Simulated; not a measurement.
**Effect of Rh → Ru on BiRh**

Take BiRh in the NiAs type structure (space group P6_3/mmc, No. 194; a = 4.111 Å, c = 5.636 Å) as the base.

Now apply this change: Ru takes the place of Rh on all its sites; the structure is relaxed again.

Method: PBEsol (PAW; 420 eV plane waves; no SOC). Settings: 13×13×8 k-points, 0.05 eV Fermi–Dirac smearing.

```json
[
 {"quantity": "volume per atom", "base": "20.63 Å³", "changed": "20.44 Å³", "shift": "-0.19 Å³"},
 {"quantity": "density", "base": "12.55 g/cm³", "changed": "12.60 g/cm³", "shift": "+0.041 g/cm³"},
 {"quantity": "lattice parameter a", "base": "4.111 Å", "changed": "4.080 Å", "shift": "-0.031 Å"},
 {"quantity": "c/a ratio", "base": "1.371", "changed": "1.390", "shift": "+0.019"},
 {"quantity": "space group", "base": "P6_3/mmc (No. 194)", "changed": "P6_3/mmc (No. 194)", "shift": "–"},
 {"quantity": "shortest interatomic distance", "base": "2.760 Å", "changed": "2.749 Å", "shift": "-0.011 Å"},
 {"quantity": "band gap", "base": "zero", "changed": "zero", "shift": "–"}
]
```

Final structure:

```yaml
crystal:
  lattice:
    - [4.07973, 0.00000, 0.00000]
    - [-2.03986, 3.53315, 0.00000]
    - [0.00000, 0.00000, 5.67155]
  atoms:
    - { symbol: Bi, position: [0.33333, 0.66667, 0.25000] }
    - { symbol: Bi, position: [0.66667, 0.33333, 0.75000] }
    - { symbol: Ru, position: [0.00000, 0.00000, 0.50000] }
    - { symbol: Ru, position: [0.00000, 0.00000, 0.00000] }
```

Cost of the whole job for the changed cell (relaxation, final SCF and bands): very roughly 2.3 core-minutes.

Stability against distortions was not tested. As relaxed here, BiRu is a hypothetical phase, not in the database extracts checked. The final runs are not spin-polarised. BiRu has a high density of states at the Fermi level and may be magnetic at this level.
